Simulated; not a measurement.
# A computed series for PbSe: response to strain

Take PbSe in the rock salt structure (space group Fm-3m, No. 225; a = 6.218 Å) as the base. Axes: x, y, z lie along the cube axes.

Strains are applied to the cell and any free atomic positions relax; under biaxial strain the out-of-plane vector relaxes too.

Level of theory: PBE/PAW, without spin-orbit coupling, earlier PAW set.

Computed cases, in order: biaxial strain −3.89 %, plane normal [111], relaxed out of plane; biaxial strain −0.55 %, plane normal [111], relaxed out of plane; the unstrained base; biaxial strain +0.67 %, plane normal [111], relaxed out of plane.

Problem. Between which two neighbouring cases does the band gap open or close?

Solution. Between biaxial strain −3.89 %, plane normal [111], relaxed out of plane (zero) and biaxial strain −0.55 %, plane normal [111], relaxed out of plane (0.36 eV). The whole series: biaxial strain −3.89 %, plane normal [111], relaxed out of plane: zero; biaxial strain −0.55 %, plane normal [111], relaxed out of plane: 0.36 eV; the unstrained base: 0.44 eV; biaxial strain +0.67 %, plane normal [111], relaxed out of plane: 0.38 eV.

A case with no gap was solved on a k-mesh chosen for an insulator, which is coarse for it. Spin-orbit coupling, missing from the scalar runs, can matter with Pb. Whether these cells are dynamically stable was not tested. The final runs are not spin-polarised. A zero or small gap of PbSe under biaxial strain −3.89 %, plane normal [111], relaxed out of plane can be the functional's error rather than a property of the material.
